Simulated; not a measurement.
**BeTe: response to strain**

Start from BeTe in the zinc blende structure (space group F-43m, No. 216; a = 5.657 Å). Axes: x, y, z lie along the cube axes.

Strains are applied to the cell and any free atomic positions relax; under biaxial strain the out-of-plane vector relaxes too.

The values are results of r2SCAN/PAW, no SOC, not measurements.

Candidates:
(a) biaxial strain −1.00 %, plane normal [001], relaxed out of plane
(b) biaxial strain −2.50 %, plane normal [001], relaxed out of plane
(c) biaxial strain −2.00 %, plane normal [001], relaxed out of plane
(d) biaxial strain −0.50 %, plane normal [001], relaxed out of plane
(e) biaxial strain −1.50 %, plane normal [001], relaxed out of plane

Notes on the quantities. energy relative to the base: free energy F.

Q: Order them by energy relative to the base, highest first.

A: (b) biaxial strain −2.50 %, plane normal [001], relaxed out of plane (+10 meV/atom), (c) biaxial strain −2.00 %, plane normal [001], relaxed out of plane (+6.6 meV/atom), (e) biaxial strain −1.50 %, plane normal [001], relaxed out of plane (+3.7 meV/atom), (a) biaxial strain −1.00 %, plane normal [001], relaxed out of plane (+1.6 meV/atom), (d) biaxial strain −0.50 %, plane normal [001], relaxed out of plane (+0.4 meV/atom)

Stability against distortions was not tested.
